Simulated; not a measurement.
Cubic perovskite CsPbF3: band gap by level of theory

No measured value is used here.

```csv
level (code),value (eV),cell (Å³/atom)
LDA+SOC,1.46 (direct),22.12
PBEsol+SOC,1.52 (direct),22.26
HSE06+SOC,2.60 (direct),22.12
PBE0,4.60,23.03
Hartree–Fock,9.91,22.12
G0W0@PBEsol,4.72,21.77
```

Computed values are for a static lattice. Spin–orbit coupling is included only where a level's name says +SOC; with heavier elements it mostly lowers gaps and can invert bands.  G0W0@PBEsol: filled d or f shells below the valence bands can shift G0W0 gaps through exchange with them, which wasn't tested here. Values are at a fixed cell, not relaxed at this level and not confirmed as the measured one; PBEsol+SOC at the level's own equilibrium cell; PBE0 at the level's own equilibrium cell; G0W0@PBEsol at the measured cell. Cutoffs and k meshes differ between the levels. The program's density-functional and Hartree–Fock values are scalar-relativistic unless marked +SOC, with PAW data made under PBE.

The program is a quantum-chemistry and plane-wave code.
